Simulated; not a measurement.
Spinel HgCr2O4 was calculated with PBEsol (plane waves, PAW).

Numerical settings: plane-wave cutoff 520 eV, 8×8×8 k mesh, Fermi–Dirac smearing 0.01 eV, spin-polarised with parallel moments, scalar-relativistic PAW data made under PBE.

Cell (relaxed at this level):

```yaml
crystal:
  lattice:
    - [0.00000, 4.32261, 4.32261]
    - [4.32261, 0.00000, 4.32261]
    - [4.32261, 4.32261, 0.00000]
  atoms:
    - { symbol: Cr, position: [0.62500, 0.12500, 0.62500], spin: 3.0 }
    - { symbol: Cr, position: [0.12500, 0.62500, 0.62500], spin: 3.0 }
    - { symbol: Cr, position: [0.62500, 0.62500, 0.12500], spin: 3.0 }
    - { symbol: Cr, position: [0.62500, 0.62500, 0.62500], spin: 3.0 }
    - { symbol: Hg, position: [0.00000, 0.00000, 0.00000] }
    - { symbol: Hg, position: [0.25000, 0.25000, 0.25000] }
    - { symbol: O, position: [0.39642, 0.81074, 0.39642] }
    - { symbol: O, position: [0.43926, 0.85358, 0.85358] }
    - { symbol: O, position: [0.39642, 0.39642, 0.81074] }
    - { symbol: O, position: [0.85358, 0.43926, 0.85358] }
    - { symbol: O, position: [0.39642, 0.39642, 0.39642] }
    - { symbol: O, position: [0.85358, 0.85358, 0.85358] }
    - { symbol: O, position: [0.81074, 0.39642, 0.39642] }
    - { symbol: O, position: [0.85358, 0.85358, 0.43926] }
```

Question: What does this level give for the bulk modulus B0 and pressure derivative B′ of the bulk modulus?

Answer: 
- bulk modulus B0: 178 GPa
- pressure derivative B′ of the bulk modulus: 4.7

Note: the magnetic order was assumed, not searched for or taken from measurement; functionals without U or exact exchange can leave correlated insulators metallic, so the missing gap need not be real.

Spins in the cell block are starting values.

Spin–orbit coupling is not included; it can open a gap where bands touch, and shift volumes and moduli.
